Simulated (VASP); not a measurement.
# BAs: stress against strain

BAs (zinc blende, F-43m, 13.332 Å³/atom and stress up to 0.01 GPa in the relaxed cell, cube axes along x, y and z) under a strain ε along a cube axis (axis z), the other axes held. LDA in VASP (plane waves, PAW), 600 eV, 12×12×12 Γ-centred mesh, Gaussian smearing 0.05 eV; ions are relaxed, or left where forces stay under 0.02 eV/Å, within the symmetry of each cell. Stress is positive for a compressed cell.

Here s stands for strain and y for stress zz.

| strain (%) | stress zz (GPa) |
|---|---|
| -1.50 | 4.39 |
| -1.00 | 2.91 |
| -0.50 | 1.44 |
| 0.00 | -0.01 |
| 0.50 | -1.45 |
| 1.00 | -2.86 |
| 1.50 | -4.26 |
| 3.00 | ? |

Problem. Fit y against s with a straight line, and predict the withheld value at s = 3.00.

Solution. Means: s 0, y 0.023. About the means, the sum of products is -20.190 and the sum of squares of s is 7.0000; the slope is their ratio. Least squares gives y = 0.023 - 2.8843·s. Residuals (row less fit): 0.041, 0.003, -0.025, -0.033, -0.031, 0.001, 0.043; standard error 0.035 (degrees of freedom: 5). The slope gives the elastic constant C11 = 288 ± 1 GPa (± standard error of the fit, which holds the terms cut off). At the withheld row, y = 0.023 - 2.8843 × 3.0 = -8.630 GPa. The calculation gives -8.36 GPa, 0.270 GPa above the prediction (2.1 % of the range of y in the table). The row lies outside the fitted rows, so this is an extrapolation. From the scatter of the fitted rows alone, a prediction at this place has a standard error of 0.055 GPa, so the miss is 4.9 times that.

A polynomial of degree 2 through the 12 other runs of the series gives -8.36 there, so most of the miss is curvature that the fit leaves out. Rows are the converged runs of the series near zero and its far end, less any whose ions stayed unrelaxed beside relaxed ones; series whose fitted rows scatter by over a few per cent of the range, as at a crossing or softening among them, aren't shown in this form. Most that stay on the fit to the last digits aren't either.
